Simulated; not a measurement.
The reference is Cu in the fcc (Cu type) structure (space group Fm-3m, No. 225; a = 3.5184 Å; relaxed with 0.1 eV smearing). Axes: x, y, z lie along the cube axes.

Calculations: unnamed code, LDA, PAW, cutoff 420 eV, without spin-orbit coupling.

Before the change:

The shortest interatomic distance is 2.488 Å.

Perturbation: compressive biaxial strain of 1.67 % in the plane normal to [111], as in epitaxy on a mismatched substrate; the out-of-plane cell vector and the atoms relax.

Question: What happens to the out-of-plane strain?

Answer: The out-of-plane strain amounts to +1.25 %.

Question: How does this affect the in-plane stress?

Answer: The mean in-plane stress (compression positive) amounts to +6.6 GPa.

No phonon test of stability was made. The final runs are not spin-polarised.
